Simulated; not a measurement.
LiNbO3: stress against strain

LiNbO3 (R3c, 10.897 Å³/atom and stress up to 0.01 GPa in the relaxed cell, c along z) under a strain ε along a direction in the basal plane (axis x), the other axes held. PBE in a plane-wave DFT program (PAW, default set), 420 eV, 8×8×8 Γ-centred mesh, Fermi-Dirac smearing 0.05 eV; ions are relaxed, or left where forces stay under 0.02 eV/Å, within the symmetry of each cell. Stress is positive for a compressed cell.

Here s stands for strain and y for stress xx.

```csv
strain (%),stress xx (GPa)
-3.00,?
-1.50,2.90
-0.75,1.42
0.00,0.01
0.75,-1.32
1.50,-2.56
```

Question: Using a straight line, estimate the missing y at s = -3.00 from the other rows, showing the fit.

Answer: Means: s 0, y 0.090. About the means, the sum of products is -10.245 and the sum of squares of s is 5.6250; the slope is their ratio. Least squares gives y = 0.090 - 1.8213·s. Residuals (row less fit): 0.078, -0.036, -0.080, -0.044, 0.082; standard error 0.086 (degrees of freedom: 3). The slope gives the elastic constant C11 = 182 ± 4 GPa (± standard error of the fit, which holds the terms cut off). At the withheld row, y = 0.090 - 1.8213 × (-3.00) = 5.554 GPa. The calculation gives 6.07 GPa, 0.516 GPa above the prediction (6.0 % of the range of y in the table). The row lies outside the fitted rows, so this is an extrapolation. From the scatter of the fitted rows alone, a prediction at this place has a standard error of 0.145 GPa, so the miss is 3.6 times that.

A polynomial of degree 2 through the 8 other runs of the series gives 6.13 there, so most of the miss is curvature that the fit leaves out. The start is a measured cell from the literature; how it stands against other phases or cation orders wasn't checked. Rows are the converged runs of the series near zero and its far end; series whose fitted rows scatter by over a few per cent of the range, as at a crossing or softening among them, aren't shown in this form, nor equations of state whose B0' disagrees with the runs' pressures. Most that stay on the fit to the last digits aren't either.
